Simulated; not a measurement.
Abridged unnamed-code output:

```
Pseudopotential: Zn, paw, valence charge 12
Pseudopotential: S, paw, valence charge 6
Crystal: 4 atoms, lattice volume = 72.146 Å³
Basis set: ecut = 420 eV, 1389 PW (Γ), exchange–correlation on 50×50×90 points (8 copies of the dense FFT grid, shifted against one another)
Bands: 22, of which v1, the nominal top of the filled ones, is band 18 counted from 1 (17 counted from 0)
Symmetry: 12 space group operations
k-points: 21 of 144 (time reversal used)
Functional: x = pbe(κ = 0.804, μ = 0.2195149727645171), c = pbe(β = 0.06672455060314922), warm-up for x = pbe(κ = 0.804, μ = 0.2195149727645171) + 0.25 (exact …
SCF iter   1: F=—  HF=-8445.211380 eV  |F-HF|=—  |Δ(HF+E_count)|=         —  Δρ=1.54e-3  dr2=1.42e-3  ethr=1.77e-3  ⟨swp⟩=12.5  Hψ=2399  notcnv=0
SCF iter   2: F=—  HF=-8445.210990 eV  |F-HF|=—  |Δ(HF+E_count)|=   3.90e-4  Δρ=1.46e-3  dr2=8.95e-4  ethr=3.95e-6  ⟨swp⟩=5.8  Hψ=1876  notcnv=0  defer=24
SCF 1 stopped early in 3 iterations: F = -8445.210761 eV  dr2 = 2.67e-5
Crystal: 4 atoms, lattice volume = 72.146 Å³
Functional: x = pbe(κ = 0.804, μ = 0.2195149727645171) + 0.25 (exact − pbe) at short range (hse, ω = 0.20786987370883472 Å⁻¹), c = pbe(β = 0.06672455060314922); HSE06 as pw.x's `hse` composes it (authors' and Libxc's form: `xc: wpbeh`)
SCF iter   1: F=—  HF=-8446.640341 eV  |F-HF|=—  |Δ(HF+E_count)|=         —  Δρ=2.30e-2  dr2=2.04e-1  ethr=7.42e-7  ⟨swp⟩=9.4  Hψ=2804  notcnv=0
SCF iter   2: F=—  HF=-8446.585201 eV  |F-HF|=—  |Δ(HF+E_count)|=   5.51e-2  Δρ=4.01e-3  dr2=1.42e-2  ethr=7.42e-7  ⟨swp⟩=6.0  Hψ=2293  notcnv=0
SCF 2 stopped early in 8 iterations: F = -8446.590301 eV  dr2 = 1.54e-6
Crystal: 4 atoms, lattice volume = 72.146 Å³
SCF iter   1: F=—  HF=-8446.589134 eV  |F-HF|=—  |Δ(HF+E_count)|=         —  Δρ=9.71e-5  dr2=4.80e-6  ethr=1.08e-6  ⟨swp⟩=5.0  Hψ=1054  notcnv=0
SCF iter   2: F=—  HF=-8446.589134 eV  |F-HF|=—  |Δ(HF+E_count)|=   2.19e-7  Δρ=1.51e-5  dr2=8.50e-7  ethr=3.14e-10  ⟨swp⟩=2.8  Hψ=2252  notcnv=0  defer=2
SCF 3 converged in 4 iterations: F = -8446.589138 eV  dr2 = 3.05e-8
Free energy (F): -8446.589136 eV
Internal energy: -8446.589136 eV  (E = F + TS)
E sigma→0 (E₀):  -8446.589136 eV
Fermi energy:    8.215320 eV
```

Task: What was computed, and what are the main results?

Result: wurtzite ZnS under hydrostatic compression (linear strain -0.0271; space group P6_3mc, No. 186), 4 atoms in the cell, with HSE06 (unnamed code, PAW, without spin-orbit coupling). The run converged, with a final free energy F = -8446.589136 eV, or -2111.6473 eV per atom. The total energy compares only with runs of the same code, potentials and settings.

This is a single point on the compressed cell, at the geometry relaxed with r2SCAN; it was not relaxed again with HSE06. Relaxations keep the symmetry of their start, so a distortion to a lower symmetry or another phase is not found.
